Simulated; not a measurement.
Start from PbI$_{2}$ in the CdI2 type structure (space group P-3m1, No. 164; a = 4.5599 Å, c = 7.0539 Å). Axes: x lies along a and z along c of the hexagonal cell.

The values are results of r2SCAN+rVV10 (PAW, scalar-relativistic without spin-orbit coupling), not measurements.

Perturbation: a pure shear with ε_xy = ε_yx = -0.0069, atoms relaxed at fixed cell.

**Question.** Predict the new largest internal atomic displacement and stress.

**Answer.** The largest internal atomic displacement comes out as 0.012 Å; the stress (xx, yy, zz, yz, xz, xy; compression positive) amounts to (0.00, 0.01, 0.00, 0.00, -0.06, 0.14) GPa.

The cells carry an imposed strain or load. Stability against distortions was not tested.
